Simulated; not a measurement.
Consider Se vacancy in BeSe (F-43m), charge state +2. Calculation: PBE, PAW (plane waves to 420 eV).

64-site cell at the relaxed PBE lattice, the Γ point alone, smearing 0.01 eV, spin-restricted, no finite-size correction. No zero-point or tunnelling terms. The charge state is imposed; whether it is stable for some Fermi level was not computed. Forms of the defect that were not tried may lie lower.

Barriers: single points on a 2×2×2 k-point mesh shifted by half a step at the bands' geometries (they differ from the bands' own by up to 0.28 eV, and are uncertain by about as much).

The step: a nearby Se atom hops onto the vacant site. Atoms about the jump, Cartesian Å from the middle of the jump, before and after:

```tsv
atom	x0	y0	z0	x1	y1	z1
Se1	0.00	1.30	1.30	0.00	-1.30	-1.30
Be2	1.63	0.31	0.31	1.63	-0.31	-0.31
Be3	-1.59	0.31	-2.90	-1.27	0.01	-2.62
Be4	-1.27	2.62	-0.01	-1.59	2.90	-0.31
Se5	-2.58	1.30	-1.27	-2.58	1.27	-1.30
Be6	-1.27	-0.01	2.62	-1.59	-0.31	2.90
Be7	-1.59	-2.90	0.31	-1.27	-2.62	0.01
Se8	-2.58	-1.28	1.30	-2.58	-1.30	1.28
Se9	2.62	1.30	-1.31	2.62	1.31	-1.30
Be10	-3.89	-0.01	-0.01	-3.89	0.01	0.01
Se11	2.62	-1.31	1.30	2.62	-1.30	1.31
Se12	0.02	3.88	-1.29	0.04	3.89	-1.30
Se13	0.04	1.30	-3.89	0.02	1.29	-3.88
Be14	1.30	2.62	-2.58	1.31	2.58	-2.62
```

Problem. Where do these atoms stand at the saddle point, and how high is it?

Solution. 
```tsv
atom	x	y	z
Se1	-0.34	0.19	-0.19
Be2	1.73	0.07	-0.06
Be3	-1.31	0.23	-2.39
Be4	-1.32	2.39	-0.23
Se5	-2.88	1.40	-1.40
Be6	-1.54	-0.26	2.75
Be7	-1.54	-2.75	0.26
Se8	-2.78	-1.35	1.35
Se9	2.78	1.38	-1.38
Be10	-3.99	0.02	-0.02
Se11	2.69	-1.31	1.31
Se12	0.02	3.83	-1.31
Se13	0.02	1.31	-3.82
Be14	1.36	2.62	-2.62
```
It lies 2.19 eV above the start and 2.19 eV above the end. The program found a first-order saddle point. Symmetry-equivalent saddle points exist between the same ends.
